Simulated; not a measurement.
TlBr under load (space group P4/mmm), r2SCAN+D4 with spin-orbit coupling, rigid bands run with an electronic-structure code. Condition of this run: uniaxial stress zz = 1 GPa (compression positive) (the target of the relaxation). Band gap 1.57 eV, N_c = 4.41e18 cm⁻³ and N_v = 1.45e19 cm⁻³ at 300 K, conductivity masses along x (a = (4.03, 0.00, 0.00) Å; b = (0.00, 4.03, 0.00) Å; c = (0.00, 0.00, 3.90) Å) of 0.334 mₑ (electrons) and 0.411 mₑ (holes). Take k_BT = 0.02585 eV.

A film of it is 3 nm thick, with its normal along the direction named. Estimate the confinement energies in an infinite well.

ħ²π²/(2m t²) = 0.376 eV·nm²/(m/mₑ × t²) gives 125 meV for electrons and 102 meV for holes, so the gap would widen to about 1.80 eV. Finite barriers and nonparabolic bands lower this, and with several valleys or bands the heaviest mass along the normal sets the lowest level, not this average.

What built-in voltage has an abrupt junction with N_A = 1e16 and N_D = 1e18 cm⁻³, all dopants ionised?

V_bi = E_g/e − (k_BT/e) ln(N_c N_v/(N_A N_D)) = 1.57 − 0.02585 × 8.76 = 1.34 V, for the computed gap.

Find the intrinsic carrier density and the intrinsic Fermi level.

n_i = √(N_c N_v) exp(−E_g/2k_BT) = 8.00e18 × exp(−30.37) = 5.2e5 cm⁻³. The level lies (k_BT/2) ln(N_v/N_c) = 15 meV from mid-gap (positive towards the conduction band). Each 0.1 eV added to the gap lowers n_i by a factor of 6.9.

Rigid bands with the computed gap; masses take one relaxation time for all states. Geometry: cell and atoms relaxed with r2SCAN+D4.
